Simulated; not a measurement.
Start of a relaxation of a free linear chain of Se atoms:

```
CELL_PARAMETERS angstrom
     11.00000     0.00000     0.00000
      0.00000    11.00000     0.00000
      0.00000     0.00000     4.80000
ATOMIC_POSITIONS crystal
  Se 0.50000 0.50000 0.00000
  Se 0.50000 0.50000 0.50000
```

Calculation: PBE (plane waves to 420 eV, PAW). Mesh 1×1×64. No spin polarisation, so a magnetic state wasn't tested. Isolated but for its images some 11 Å away. A hypothetical model. Values not marked SOC lack spin–orbit coupling. Fermi–Dirac width 0.02 eV. Atoms and the period are free, but by symmetry no force acts on the atoms of this start, so the chain stays straight and evenly spaced and only its period changes. Whether it would bend or pair up once disturbed wasn't tested.

Problem. What does it relax into, and how much energy is released?

Solution. The free energy falls by 0.004 eV a period.

```
CELL_PARAMETERS angstrom
     11.00000     0.00000     0.00000
      0.00000    11.00000     0.00000
      0.00000     0.00000     4.76142
ATOMIC_POSITIONS crystal
  Se 0.50000 0.50000 0.00000
  Se 0.50000 0.50000 0.50000
```
